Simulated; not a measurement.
# Unnamed-code run on the (001) slab of PbTiO3 (cut from a parent of space group no. 99; 10 atoms in the cell): self-consistent single point

Computed with PBE, PAW files (plane waves; the unnamed code).

This input was run:

Unnamed-code input:
```yaml
crystal:
  lattice:
    - [3.958890, 0.000000, 0.000000]
    - [0.000000, 3.958890, 0.000000]
    - [0.000000, 0.000000, 20.689800]
  atoms:
    - { symbol: Ti, position: [0.500000, 0.500000, 0.446244] }
    - { symbol: Ti, position: [0.500000, 0.500000, 0.646826] }
    - { symbol: Pb, position: [0.000000, 0.000000, 0.338331] }
    - { symbol: Pb, position: [0.000000, 0.000000, 0.538913] }
    - { symbol: O, position: [0.500000, 0.500000, 0.360796] }
    - { symbol: O, position: [0.000000, 0.500000, 0.461087] }
    - { symbol: O, position: [0.500000, 0.000000, 0.461087] }
    - { symbol: O, position: [0.500000, 0.500000, 0.561378] }
    - { symbol: O, position: [0.000000, 0.500000, 0.661669] }
    - { symbol: O, position: [0.500000, 0.000000, 0.661669] }
kpoints:
  mp_grid: { grid: [5, 5, 1] }
hamiltonian:
  xc: pbe
  pseudopotentials: { paw: { folder: ./paw }, kind: paw }
scf:
  occupations: { method: gaussian, width: 0.05 eV }
output:
  forces: true
  eigenvalues: true
  stress: true
```

Log, with long lists cut:

```
WARN basis.ecutwfc = 420 eV, the default
WARN dft: RAYON_NUM_THREADS=1 ignored (pool sized by the plan → 1); use --threads N
Pseudopotentials: kind: paw
Pseudopotential: Ti, paw, valence charge 12
Pseudopotential: Pb, paw, valence charge 14
Pseudopotential: O, paw, valence charge 6
Crystal: 10 atoms, lattice volume = 324.267 Å³
Basis set: ecut = 420 eV, 6381 PW (Γ), exchange–correlation on 54×54×288 points (8 copies of the dense FFT grid, shifted against one another)
Bands: 54, of which v1, the nominal top of the filled ones, is band 44 counted from 1 (43 counted from 0)
Symmetry: 8 space group operations
Space group: P4mm (ITA 99), of the structure as read, at distance tolerance 6.9e-5 Å
k-points: 6 of 25
Initial density: superposition of atomic densities (neutral atoms: chi_scale 0, normalization atom)
Initial wavefunctions: pseudopotential atomic-orbital guess
Eigensolver: davidson
Functional: x = pbe(κ = 0.804, μ = 0.2195149727645171), c = pbe(β = 0.06672455060314922)
SCF iter   1: F=—  HF=-32244.002476 eV  |F-HF|=—  |Δ(HF+E_count)|=         —  Δρ=1.29e-1  dr2=7.20e1  ethr=3.10e-3  ⟨swp⟩=6.8  Hψ=1326  notcnv=0
all-band conjugate gradients solve this SCF's bands
preconditioner: auto → Resta (q_TF=auto, 2.195 Å⁻¹)
SCF iter   2: F=—  HF=-32243.657579 eV  |F-HF|=—  |Δ(HF+E_count)|=   3.45e-1  Δρ=2.47e-1  dr2=8.04e2  ethr=3.10e-3  ⟨swp⟩=4.2  Hψ=915  notcnv=0  defer=17  recentre
preconditioner: auto → LDOS
SCF iter   3: F=—  HF=-32233.909525 eV  |F-HF|=—  |Δ(HF+E_count)|=    9.75e0  Δρ=7.43e-2  dr2=3.58e1  ethr=3.10e-3  ⟨swp⟩=4.0  Hψ=914  notcnv=0  defer=17
SCF iter   4: F=—  HF=-32230.975438 eV  |F-HF|=—  |Δ(HF+E_count)|=    2.93e0  Δρ=5.44e-2  dr2=3.69e1  ethr=3.10e-3  ⟨swp⟩=4.2  Hψ=748  notcnv=0  defer=25
SCF iter   5: F=—  HF=-32227.894760 eV  |F-HF|=—  |Δ(HF+E_count)|=    3.08e0  Δρ=2.55e-2  dr2=1.39e1  ethr=3.10e-3  ⟨swp⟩=3.7  Hψ=687  notcnv=0  defer=21
SCF iter   6: F=—  HF=-32228.257137 eV  |F-HF|=—  |Δ(HF+E_count)|=   3.62e-1  Δρ=4.77e-2  dr2=5.26e1  ethr=3.10e-3  ⟨swp⟩=4.7  Hψ=568  notcnv=0  defer=21  recentre
SCF iter   7: F=—  HF=-32226.742792 eV  |F-HF|=—  |Δ(HF+E_count)|=    1.51e0  Δρ=1.76e-2  dr2=8.87e0  ethr=3.10e-3  ⟨swp⟩=3.0  Hψ=540  notcnv=0  defer=12
SCF iter   8: F=—  HF=-32226.466106 eV  |F-HF|=—  |Δ(HF+E_count)|=   2.77e-1  Δρ=1.22e-2  dr2=1.67e0  ethr=3.10e-3  ⟨swp⟩=2.0  Hψ=392  notcnv=0  defer=23
SCF iter   9: F=—  HF=-32226.390637 eV  |F-HF|=—  |Δ(HF+E_count)|=   7.55e-2  Δρ=2.44e-2  dr2=1.12e1  ethr=1.89e-3  ⟨swp⟩=2.5  Hψ=425  notcnv=0  defer=23  recentre
SCF iter  10: F=—  HF=-32226.339372 eV  |F-HF|=—  |Δ(HF+E_count)|=   5.13e-2  Δρ=5.35e-3  dr2=9.46e-1  ethr=1.89e-3  ⟨swp⟩=2.0  Hψ=397  notcnv=0  defer=30
SCF iter  11: F=—  HF=-32226.311800 eV  |F-HF|=—  |Δ(HF+E_count)|=   2.76e-2  Δρ=3.64e-3  dr2=3.05e-1  ethr=1.08e-3  ⟨swp⟩=1.0  Hψ=292  notcnv=0  defer=32
SCF iter  12: F=—  HF=-32226.305255 eV  |F-HF|=—  |Δ(HF+E_count)|=   6.55e-3  Δρ=1.49e-3  dr2=4.83e-2  ethr=3.47e-4  ⟨swp⟩=1.5  Hψ=340  notcnv=0  defer=30
SCF iter  13: F=—  HF=-32226.304271 eV  |F-HF|=—  |Δ(HF+E_count)|=   9.83e-4  Δρ=4.12e-4  dr2=3.40e-3  ethr=5.49e-5  ⟨swp⟩=1.5  Hψ=329  notcnv=0  defer=27
SCF iter  14: F=—  HF=-32226.304172 eV  |F-HF|=—  |Δ(HF+E_count)|=   9.90e-5  Δρ=7.50e-4  dr2=1.09e-2  ethr=3.86e-6  ⟨swp⟩=2.0  Hψ=465  notcnv=0  defer=26
SCF iter  15: F=—  HF=-32226.304194 eV  |F-HF|=—  |Δ(HF+E_count)|=   2.18e-5  Δρ=7.08e-4  dr2=1.22e-2  ethr=3.86e-6  ⟨swp⟩=1.0  Hψ=298  notcnv=0  defer=26
SCF iter  16: F=—  HF=-32226.304083 eV  |F-HF|=—  |Δ(HF+E_count)|=   1.11e-4  Δρ=1.56e-4  dr2=6.71e-4  ethr=3.86e-6  ⟨swp⟩=1.0  Hψ=298  notcnv=0  defer=26
SCF iter  17: F=—  HF=-32226.304081 eV  |F-HF|=—  |Δ(HF+E_count)|=   2.10e-6  Δρ=5.21e-5  dr2=5.10e-5  ethr=7.62e-7  ⟨swp⟩=1.3  Hψ=323  notcnv=0  defer=26
SCF iter  18: F=—  HF=-32226.304022 eV  |F-HF|=—  |Δ(HF+E_count)|=   5.98e-5  Δρ=1.14e-5  dr2=5.25e-7  ethr=5.80e-8  ⟨swp⟩=2.2  Hψ=451  notcnv=0  defer=26
SCF iter  19: F=—  HF=-32226.304022 eV  |F-HF|=—  |Δ(HF+E_count)|=   3.42e-7  Δρ=1.51e-5  dr2=5.19e-6  ethr=5.96e-10  ⟨swp⟩=2.5  Hψ=511  notcnv=0  defer=26
SCF iter  20: F=—  HF=-32226.304022 eV  |F-HF|=—  |Δ(HF+E_count)|=   1.20e-8  Δρ=7.61e-6  dr2=1.08e-6  ethr=5.96e-10  ⟨swp⟩=1.2  Hψ=299  notcnv=0  defer=26
SCF iter  21: F=-32226.304022 eV  HF=-32226.304022 eV  |F-HF|=3.84e-8  |Δ(HF+E_count)|=   1.30e-8  Δρ=2.14e-6  dr2=4.82e-8  ethr=1.14e-10  ⟨swp⟩=13.2  Hψ=1694  notcnv=0
SCF 1 converged in 21 iterations: F = -32226.304022 eV  dr2 = 4.82e-8
SCF converged after 21 iterations
Free energy (F): -32226.304022 eV
Harris-Foulkes:  -32226.304022 eV  (|F-HF|=3.84e-8)
Internal energy: -32226.291292 eV  (E = F + TS)
E sigma→0 (E₀):  -32226.297657 eV
Entropy (-TS):   -0.012729 eV (-1.273 meV/atom)
Fermi energy:    1.621880 eV
--- Per-component energies (eV) ---
  E_band       = -1187.452010
  E_kinetic    = 2137.208498
  E_local      = -61139.099549  (includes V_loc(G=0)·N_el)
  E_nonlocal   = 1037.951236
  E_hartree    = 29506.580646
  E_xc         = -1072.935632
  E_vxc        = -1113.162249  (∫ρ·V_xc dr)
  E_paw        = -23831.962074  (= ΣΔE_a)
  E_vpaw       = -1123.502205  (= ΣTr[D̂ρ^β])
  E_aug_tail   = 0.004329  (compensation charges beyond the density's cutoff)
  E_ewald      = 21135.961253
  E_smearing   = -0.012729  (= −TS)
  E_closure    = -0.000000  (closes the sum)
  Σ components = -32226.304022   (vs F -32226.304022, Δ=0.00e0)
--- Forces (eV/Å), atoms counted from 1 ---
  atom   1  Ti     0.00000000     0.00000000     2.22979600
  atom   2  Ti    -0.00000000     0.00000000     1.67451516
  atom   3  Pb     0.00000000     0.00000000     0.86179363
  atom   4  Pb     0.00000000     0.00000000     1.95450196
  atom   5  O      0.00000000     0.00000000    -1.89976986
  atom   6  O     -0.00000000     0.00000000    -0.92942594
  atom   7  O     -0.00000000     0.00000000    -0.92942594
  atom   8  O      0.00000000     0.00000000    -2.06835794
  atom   9  O      0.00000000     0.00000000    -0.44683064
  atom  10  O     -0.00000000     0.00000000    -0.44683064
  max |Σ_I F_I| component: 3.42e-5 eV/Å
--- Stress (GPa, compression-positive) ---
       -3.946849       0.000000       0.000000
        0.000000      -3.946849       0.000000
        0.000000       0.000000       1.238223
  P = ⅓ Tr σ = -2.2185 GPa (-22.185 kbar)
  The stress holds the Pulay correction. Without it, at fixed plane waves, as pw.x and ABINIT print it: P = -2.3558 GPa
--- Band table (eV; the first three rows and the last of 6) ---
  k-point 0: bands = ["-56.6261", "-54.6968", "-33.0293", "-32.8468", "-32.8468", "-31.2043", "-30.8485", "-30.8485", "-17.4584", "-17.1637", "-16.8608", "-16.8427", "-16.8427", "-16.7425", "-16.5495", "-16.5362", "-15.4747", "-14.7223", "-14.5492", [...]
  k-point 1: bands = ["-56.6258", "-54.6965", "-33.0284", "-32.8655", "-32.8461", "-31.2035", "-30.8660", "-30.8478", "-17.3370", "-17.0896", "-16.8510", "-16.8419", "-16.8319", "-16.7536", "-16.5805", "-16.5186", "-15.4234", "-14.6480", "-14.5481", [...]
  k-point 2: bands = ["-56.6254", "-54.6961", "-33.0269", "-32.8955", "-32.8449", "-31.2023", "-30.8941", "-30.8467", "-17.1827", "-16.9300", "-16.8405", "-16.8087", "-16.7921", "-16.7715", "-16.6827", "-16.4676", "-15.3384", "-14.5783", "-14.5463", [...]
  k-point 5: bands = ["-56.6246", "-54.6954", "-33.0246", "-32.8932", "-32.8932", "-31.2003", "-30.8921", "-30.8920", "-17.2974", "-16.8910", "-16.8858", "-16.8540", "-16.7452", "-16.5333", "-16.4587", "-16.2559", "-15.5165", "-14.5162", "-14.5042", [...]
```

The run converged in 21 iterations.

The starting cell has typed, rounded lattice constants, without a prior relaxation at this level. The slab is cut from that crystal, and its faces are unrelaxed. Its lattice was rescaled in the plane by a random factor within 2.5 % of one. Spin-orbit coupling is off. Spin polarisation is off, so a magnetic state, if there is one, cannot be reached. The two faces of this cut differ, and no dipole correction was used. Forces in this geometry exceed 1 eV/Å.
